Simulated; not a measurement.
Consider a 16-atom cell of (Ga,In)As started in the zinc blende structure, site fractions Ga 0.500, In 0.500, short-range order -0.17 among the nearest mixed sites of the first mixed sublattice (0 is random, a negative value favours unlike neighbours), space group P1 at the end. Its start:

```
CELL_PARAMETERS angstrom
      0.00102     5.98103     5.98121
      5.98100     0.00070     5.98152
      5.98256     5.98290    -0.00086
ATOMIC_POSITIONS crystal
  Ga 0.99717 0.00210 0.99968
  In 0.99492 0.00340 0.49915
  In 0.99662 0.49896 0.00113
  In 0.99844 0.49797 0.50359
  Ga 0.50115 0.00108 0.00066
  Ga 0.49918 0.00149 0.49889
  In 0.50339 0.49667 0.99786
  Ga 0.50579 0.49499 0.49851
  As 0.13632 0.11305 0.11356
  As 0.13471 0.11279 0.63612
  As 0.11831 0.64282 0.11895
  As 0.14611 0.61909 0.61717
  As 0.63044 0.10984 0.13097
  As 0.60815 0.12941 0.63233
  As 0.61213 0.63628 0.13550
  As 0.61303 0.63697 0.61252
```

The mixing enthalpy is taken against the end members in the zinc blende type, relaxed in the same cell and mesh.

Values marked by level come from PBE (plane waves to 420 eV, PAW); PBE with spin-orbit coupling (plane waves to 420 eV, PAW). Geometries and values that name no level are of the first. Values not marked SOC have no spin–orbit coupling; PBE gaps are too small against experiment. Its k-point mesh 4×4×4, Fermi–Dirac width 0.01 eV.

```tsv
end member	weight	volume per atom (Å³)	PBE gap (eV)
GaAs	0.500	23.70	0.16
InAs	0.500	29.65	0.00
```

**Question.** Predict the alloy's volume, bond lengths, mixing enthalpy and gap.

**Answer.** 
```
Property                                                                                               Result
----------------------------------------------------------  -------------------------------------------------
volume per atom                                                                                      26.62 Å³
As–Ga bonds (within 1.22 times the sum of covalent radii)        2.529 Å on average, from 2.479 to 2.561 (16)
As–In bonds (within 1.22 times the sum of covalent radii)        2.646 Å on average, from 2.627 to 2.674 (16)
mixing enthalpy per site of the mixed sublattice                                                       49 meV
departure of the mean lattice parameter from Vegard's line  under 0.15 %, inside the noise of the relaxations
PBE gap over the mesh and listed points off it                                            closed or nearly so
PBE+SOC gap over the mesh and listed points off it                                                    0.05 eV
```
